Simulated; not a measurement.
Start of a relaxation of germanium (1 1 1) on zinc-blende GaAs (1 1 1) (film strained to the substrate, started from cuts of the bulks and a machine-learned relaxation; slabs As4Ga4 and Ge8, which can lie off the formulas), prepared with a machine-learned potential:

```xyz
16
Lattice="4.0628 0.0000 -0.0093 2.0314 3.5185 -0.0153 -0.4034 -0.6709 27.3170" Properties=species:S:1:pos:R:3 pbc="T T T"
As     4.3055     1.8583     0.8836
As     1.9931     2.9905     4.2493
As     2.0151     0.6208     7.6047
As     4.0549     1.7977    10.9596
Ga     3.9934     1.8272     3.4062
Ga     2.0132     2.9654     6.7641
Ga     2.0214     0.6273    10.0577
Ga     3.9523     2.1906    13.4078
Ge     2.8488    -0.5125    16.2934
Ge     0.8132     0.6478    15.3645
Ge     2.8442     1.9690    19.6260
Ge     2.8424    -0.3815    18.7862
Ge     0.8392     0.8059    22.9640
Ge     2.8665     1.9752    22.1235
Ge     2.5729    -0.3908    26.7939
Ge     0.7947     0.7571    25.4376
```

All values below come from PBE (plane waves to 420 eV, PAW). No spin–orbit coupling; the runs are not spin-polarised. Its k-point mesh 7×7×1, Fermi–Dirac width 0.05 eV.

Held fixed: cell quantities a, b, gamma; free forces relaxed under 0.04 eV/Å.

Question: What does it relax into, and how much energy is released?

Answer: The energy falls by 0.407 eV, and the end has space group P1.

```xyz
16
Lattice="4.0626 -0.0001 0.0412 2.0312 3.5184 0.0452 -0.0642 -0.3982 27.1127" Properties=species:S:1:pos:R:3 pbc="T T T"
As     4.4713     1.7534     1.1297
As     1.6652     3.3413     4.3001
As     1.6616     0.9560     7.5985
As     3.6622     2.1067    10.9619
Ga     3.6986     2.1783     3.4683
Ga     1.6698     3.3075     6.7902
Ga     1.6392     0.9407    10.0908
Ga     3.5895     2.0363    13.5235
Ge     3.5502    -0.3347    16.1177
Ge     1.5296     0.8446    15.0123
Ge     3.5035     1.9624    19.4922
Ge     3.5130    -0.3776    18.6304
Ge     1.4853     0.7398    22.8205
Ge     3.5259     1.9184    21.9950
Ge     3.1405    -0.2423    26.5869
Ge     1.2549     0.8607    25.3229
```
